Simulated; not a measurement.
**V2AsC (space group P6_3/mmc, No. 194; a cell from a computed database, its experimental status unchecked)**

```xyz
8
Lattice="3.0696 0.0000 0.0000 -1.5348 2.6583 0.0000 0.0000 0.0000 11.2966" Properties=species:S:1:pos:R:3 pbc="T T T"
V      1.5348     0.8861     6.6803
V      0.0000     1.7722     4.6163
V      0.0000     1.7722     1.0320
V      1.5348     0.8861    10.2645
As     1.5348     0.8861     2.8241
As     0.0000     1.7722     8.4724
C      0.0000     0.0000     5.6483
C      0.0000     0.0000     0.0000
```

Method: PBEsol (plane waves to 420 eV, PAW, no spin-orbit coupling). k-mesh 17×17×4 (Γ-centred); smearing 0.05 eV (Fermi–Dirac).

```json
{
 "volume_per_atom": "11.52 Å³",
 "density": "6.80 g/cm³",
 "band_gap": "zero",
 "total_energy": "-2708.200 eV/atom (σ→0; compares only within this code and set-up)"
}
```

Whether these cells are dynamically stable was not tested. Seeded moments were not kept for the base. All final runs are without spin polarisation.

The program is a quantum-chemistry and plane-wave code.
